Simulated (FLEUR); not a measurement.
Input and output of a self-consistent single point for Au (Fm-3m, 1 atom in the cell) (FLEUR).

Level of theory: PBE, all-electron FLAPW (FLEUR), scalar-relativistic valence with spin-orbit coupling in second variation (FLEUR).

```xyz
1
Lattice="0.0000 2.0921 2.0921 2.0921 0.0000 2.0921 2.0921 2.0921 0.0000" Properties=species:S:1:pos:R:3 pbc="T T T"
Au     0.0000     0.0000     0.0000
```

Reference input (self-consistent single point, DFT, PBE, all-electron FLAPW (FLEUR), scalar-relativistic valence): Kmax = 3.9 1/bohr; GmaxXC = 15.6 1/bohr; xcFunctional = pbe; jspins = 1; l_soc = F; mode = hist; fermiSmearingEnergy = 0.00367493 Htr; mesh (inpgen div1-3) = 18 18 18; inpgen gamma flag = true; Gmax = 15.6 1/bohr; numbands = 0; maxIterBroyd = 99. This run's input differs from it in these lines:

```diff
@@ -14,2 +14,3 @@
 &kpt div1=18 div2=18 div3=18 gamma=t /
+&soc 0.0 0.0 /
 &end /
@@ -27,5 +28,5 @@
       <magnetism jspins="1"/>
-      <soc l_soc="F" theta="0.0" phi="0.0" spav="F"/>
+      <soc l_soc="T" theta="0.0" phi="0.0" spav="F"/>
       <expertModes spex="0" secvar="F"/>
-      <geometryOptimization l_f="T" forcealpha="1.0" forcemix="BFGS" epsdisp="0.00001" epsforce="0.00001"/>
+      <geometryOptimization l_f="F" forcealpha="1.0" forcemix="BFGS" epsdisp="0.00001" epsforce="0.00001"/>
       <ldaU l_linMix="F" mixParam="0.05" spinf="1.0"/>
```

The program printed (abridged):

```
 Iteration:     1   Distance:      16.29769232 me/bohr^3
 Iteration:     2   Distance:      14.48833484 me/bohr^3
 Iteration:     3   Distance:       6.22298814 me/bohr^3
 Iteration:     4   Distance:       1.93866508 me/bohr^3
 Iteration:     5   Distance:       1.77006815 me/bohr^3
   [... 4 lines left out ...]
 Iteration:    10   Distance:       0.00088291 me/bohr^3
 Iteration:    11   Distance:       0.00014010 me/bohr^3
 Iteration:    12   Distance:       0.00003239 me/bohr^3
 Iteration:    13   Distance:       0.00000375 me/bohr^3
 Run finished successfully
 Stop message:
   all done

[file out, last iteration]
             iter=     13
[...]
          total density-effective poten   -3.3599325228E+04
          total charge density-energy d   -3.6550512354E+02
 Updated energy parameters for spin:           1
[...]
 fermi energy and band-weighting factors:

[...]
FERMIE:
          first approx. to ef    (T=0)  :   0.370101 htr   (energy of the highest occ. eigenvalue)
          number of occ. states  (T=0)  :      13262
          first approx. to seigv (T=0)  : -15.737499 htr
          sum of weights of occ. states :  17.001029
          sum of semicore charge        :   0.000000 e
FERHIS:  Fermi-Energy by histogram:
          bandgap                     :   0.001755 htr
   [... lines left out ...]
          charge neutrality (T=0)     :   0.002058    (zero if the highest occ. eigenvalue is "entirely" occupied)
     EF_NEWTON:  Adjust Fermi-Energy by Newton-Method.
 Direct bandgap for spin            1 :    5.4064902167209994E-002  Htr
 ---->    free energy=                    -19047.9602299292 htr
   [... lines left out ...]
 TOTAL FORCE FOR ATOM TYPE=  1  X=  0.000   Y=  0.000   Z=  0.000
                       FX_TOT= 0.000000 FY_TOT= 0.000000 FZ_TOT= 0.000000
No new postions, force convergence required= 0.00001; max force distance= 0.00000
---->    distance of charge densities for spin  1                 it=   13:     0.000004 me/bohr**3
GENERALIZED ANDERSON MIXING: alpha=   0.05000 History-length=12
     ******* it= 13  is completed********
```

The run converged in 13 iterations. 

The starting cell comes from a database of computed structures (which also holds hypothetical and non-ambient phases and stackings), without a prior relaxation at this level. Its lattice was rescaled by a random factor within 2.5 % of one. Values depend on the basis (sphere radii, cutoffs, local orbitals), which need not be converged. The log's line on a gap gives a spacing of levels on this mesh, which the program prints for metals too.

Cost on one core of a shared machine: roughly 2 min.
